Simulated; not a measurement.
Start of a relaxation of (BeTe)7/(CdS)11 zinc blende (110) superlattice on BeTe (CdS held in this type, which need not be the stable form):

```
CELL_PARAMETERS angstrom
      4.00514     0.00000     0.00000
      0.00000     5.66318     0.00000
      0.00000     0.00000    37.89883
ATOMIC_POSITIONS crystal
  Be 0.00000 0.00000 0.00000
  Te 0.50000 0.25000 0.00000
  Be 0.50000 0.50000 0.05284
  Te 0.00000 0.75000 0.05284
  Be 0.00000 0.00000 0.10568
  Te 0.50000 0.25000 0.10568
  Be 0.50000 0.50000 0.15852
  Te 0.00000 0.75000 0.15852
  Be 0.00000 0.00000 0.21136
  Te 0.50000 0.25000 0.21136
  Be 0.50000 0.50000 0.26420
  Te 0.00000 0.75000 0.26420
  Be 0.00000 0.00000 0.31704
  Te 0.50000 0.25000 0.31704
  Cd 0.50000 0.50000 0.37210
  S  0.00000 0.75000 0.37210
  Cd 0.00000 0.00000 0.42938
  S  0.50000 0.25000 0.42938
  Cd 0.50000 0.50000 0.48667
  S  0.00000 0.75000 0.48667
  Cd 0.00000 0.00000 0.54395
  S  0.50000 0.25000 0.54395
  Cd 0.50000 0.50000 0.60124
  S  0.00000 0.75000 0.60124
  Cd 0.00000 0.00000 0.65852
  S  0.50000 0.25000 0.65852
  Cd 0.50000 0.50000 0.71580
  S  0.00000 0.75000 0.71580
  Cd 0.00000 0.00000 0.77309
  S  0.50000 0.25000 0.77309
  Cd 0.50000 0.50000 0.83037
  S  0.00000 0.75000 0.83037
  Cd 0.00000 0.00000 0.88765
  S  0.50000 0.25000 0.88765
  Cd 0.50000 0.50000 0.94494
  S  0.00000 0.75000 0.94494
```

Calculation: PBE (plane waves to 420 eV, PAW). Spin–orbit coupling is left out. Its k-point mesh 6×4×1, Fermi–Dirac width 0.01 eV.

Held fixed: cell quantities a, b, angles; free forces relaxed under 0.02 eV/Å.

### Question
What does it relax into, and how much energy is released?

### Answer
The energy falls by 1.789 eV, and the end has space group Pmm2, which the start had and the run cannot lower.

```
CELL_PARAMETERS angstrom
      4.00514     0.00000     0.00000
      0.00000     5.66318     0.00000
      0.00000     0.00000    37.96542
ATOMIC_POSITIONS crystal
  Be 0.00000 0.95566 0.99763
  Te 0.50000 0.19998 0.00289
  Be 0.50000 0.45646 0.05410
  Te 0.00000 0.70495 0.05205
  Be 0.00000 0.95477 0.10534
  Te 0.50000 0.20453 0.10618
  Be 0.50000 0.45506 0.15852
  Te 0.00000 0.70492 0.15852
  Be 0.00000 0.95477 0.21170
  Te 0.50000 0.20453 0.21086
  Be 0.50000 0.45646 0.26294
  Te 0.00000 0.70495 0.26499
  Be 0.00000 0.95566 0.31941
  Te 0.50000 0.19998 0.31415
  Cd 0.50000 0.51145 0.37073
  S  0.00000 0.78723 0.36808
  Cd 0.00000 0.01972 0.42637
  S  0.50000 0.29018 0.42889
  Cd 0.50000 0.52047 0.48629
  S  0.00000 0.79217 0.48466
  Cd 0.00000 0.01807 0.54265
  S  0.50000 0.28987 0.54348
  Cd 0.50000 0.51931 0.60102
  S  0.00000 0.79112 0.60064
  Cd 0.00000 0.01812 0.65852
  S  0.50000 0.28999 0.65852
  Cd 0.50000 0.51931 0.71602
  S  0.00000 0.79112 0.71640
  Cd 0.00000 0.01807 0.77439
  S  0.50000 0.28987 0.77356
  Cd 0.50000 0.52047 0.83074
  S  0.00000 0.79217 0.83238
  Cd 0.00000 0.01972 0.89067
  S  0.50000 0.29018 0.88815
  Cd 0.50000 0.51145 0.94631
  S  0.00000 0.78723 0.94896
```
